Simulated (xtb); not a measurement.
xtb 6.7.1, GFN2-xTB: Zn(Br)(nacnac)(OH2)2 (CC1=CC(C)=[N](C)->[Zn](<-[OH2])(<-[OH2])([Br])[N]1C), 30 atoms. The geometry is a generated start, not checked to be a minimum at this level.

```yaml
run_flags: --grad
method: GFN2-xTB
"--acc": 1 (default)
"--etemp (K)": 300 (default)
basis_functions: 75
valence_electrons: 76
```

```xyz
30

Zn    -0.0825     1.3558     0.3430
Br     0.2446     3.6476     0.1434
C      0.4325    -1.4284    -2.8688
C      0.3543    -0.7702    -1.5142
C      0.6014    -1.5842    -0.4095
C      0.7452    -1.2686     0.9425
C      1.0919    -2.4175     1.8559
N      0.6387    -0.0529     1.4402
C      0.8973     0.1460     2.8514
N      0.0686     0.5143    -1.4279
C     -0.1165     1.2725    -2.6477
H      0.6384    -2.4903    -2.7750
H     -0.4993    -1.3009    -3.4195
H      1.2290    -0.9737    -3.4577
H      0.7618    -2.6257    -0.6473
H      1.0091    -3.3659     1.3343
H      2.1140    -2.3137     2.2195
H      0.4305    -2.4344     2.7201
H      0.8832     1.2109     3.0645
H      0.1280    -0.3289     3.4672
H      1.8720    -0.2541     3.1418
H     -0.9733     0.9120    -3.2298
H      0.7690     1.2258    -3.2882
H     -0.2852     2.3183    -2.3949
O     -2.5001     1.3862    -0.2931
H     -2.6613     0.5726    -0.7786
H     -2.5909     2.1145    -0.9177
O     -1.4904     2.0219     2.2556
H     -2.4085     1.9436     1.9806
H     -1.3016     2.9674     2.3100
```

Charge 0 and multiplicity 1 are set for this test and not shown to be the ground state.

One run each on 1 thread. Values of broydamp tried: 0.02, 0.05, 0.1, 0.2, 0.4 (default), 0.6, 0.8, 1.

**Question.** Which value of broydamp needs the fewest SCC iterations, and what happens away from it?

**Answer.** Fewest SCC iterations, within one of each other: 0.4 (default) with 15, 0.6 with 16. The count rises to 25 at 0.02. All converge to one solution.

```json
[
 {"broydamp": "0.02", "SCC iterations": "25", "end": "same solution"},
 {"broydamp": "0.05", "SCC iterations": "24", "end": "same solution"},
 {"broydamp": "0.1", "SCC iterations": "21", "end": "same solution"},
 {"broydamp": "0.2", "SCC iterations": "17", "end": "same solution"},
 {"broydamp": "0.4 (default)", "SCC iterations": "15", "end": "same solution"},
 {"broydamp": "0.6", "SCC iterations": "16", "end": "same solution"},
 {"broydamp": "0.8", "SCC iterations": "18", "end": "same solution"},
 {"broydamp": "1", "SCC iterations": "17", "end": "same solution"}
]
```
